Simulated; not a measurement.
Take AlP in the zinc blende structure (space group F-43m, No. 216; a = 5.479 Å) as the base. Axes: x, y, z lie along the cube axes.

Method: DFT with r2SCAN, PAW potentials and a 500 eV plane-wave cutoff, no spin-orbit coupling.

Base values:

- Band gap: 1.93 eV

Perturbation: the symmetric strain tensor [0.0042 0.0035 -0.0123; 0.0035 -0.0076 0.0094; -0.0123 0.0094 0.0018]; the atoms relax in the strained cell.

Question: What does the calculation give for the largest internal atomic displacement after the change?

Answer: The largest internal atomic displacement comes out as 0.013 Å.

Question: How does this affect the band gap?

Answer: The band gap decreases by 0.223 eV, from 1.93 eV to 1.70 eV.

Whether these cells are dynamically stable was not tested.
